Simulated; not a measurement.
Base system: Sn (space group I4_1/amd, No. 141; a = 5.9471 Å, c = 3.2122 Å).

Method: PBE, PAW, cutoff 420 eV, spin-orbit coupling left out, earlier PAW set.

One change was made to it. Results:

```
quantity             base     after
---------------  --------  --------
volume per atom  28.40 Å³  25.82 Å³
band gap             zero      zero
```

### Question
What was done to the base?
(A) Sn → H
(B) Sn → Cd
(C) Sn → Ni

### Answer
B, Sn → Cd. For comparison, the volume per atom in the other runs: Sn → H gives 3.41 Å³; Sn → Ni gives 12.01 Å³.

Other magnetic orders, which the real material may have, were not ruled out. Stability against distortions was not tested. As relaxed here, Cd, H and Ni are hypothetical phases, not in the database extracts checked. H (to Fd-3m) changed shape or symmetry markedly on relaxing and may have left the parent's structure type.
